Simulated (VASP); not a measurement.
# TiB2: stress against strain

TiB2 (AlB2 type, P6/mmm, 8.379 Å³/atom and stress up to 0.11 GPa in the relaxed cell, c along z) under a strain ε along c (axis z), the other axes held. PBEsol in VASP (plane waves, PAW), 600 eV, 18×18×14 Γ-centred mesh, Methfessel-Paxton smearing 0.10 eV; ions are relaxed, or left where forces stay under 0.02 eV/Å, within the symmetry of each cell. Stress is positive for a compressed cell.

Here s stands for strain and y for stress zz.

| strain (%) | stress zz (GPa) |
|---|---|
| -1.50 | 7.41 |
| -1.00 | 4.91 |
| -0.50 | 2.46 |
| 0.00 | 0.06 |
| 0.50 | -2.29 |
| 1.00 | -4.58 |
| 1.50 | -6.82 |
| 3.00 | ? |

Question: Fit y against s with a straight line, and predict the withheld value at s = 3.00.

Answer: Means: s 0, y 0.164. About the means, the sum of products is -33.210 and the sum of squares of s is 7.0000; the slope is their ratio. Least squares gives y = 0.164 - 4.7443·s. Residuals (row less fit): 0.130, 0.002, -0.076, -0.104, -0.082, 0.000, 0.132; standard error 0.107 (degrees of freedom: 5). The slope gives the elastic constant C33 = about 470 GPa. At the withheld row, y = 0.164 - 4.7443 × 3.0 = -14.069 GPa. The calculation gives -13.23 GPa, 0.839 GPa above the prediction (4.1 % of the range of y in the table). The row lies outside the fitted rows, so this is an extrapolation. From the scatter of the fitted rows alone, a prediction at this place has a standard error of 0.167 GPa, so the miss is 5.0 times that.

A polynomial of degree 2 through the 12 other runs of the series gives -13.20 there, so most of the miss is curvature that the fit leaves out. In a metal these values are sensitive to mesh and smearing; energies are taken to zero smearing, stresses follow the free energy. The runs aren't spin-polarised. Rows are the converged runs of the series near zero and its far end, less any whose ions stayed unrelaxed beside relaxed ones; series whose fitted rows scatter by over a few per cent of the range, as at a crossing or softening among them, aren't shown in this form. Most that stay on the fit to the last digits aren't either.
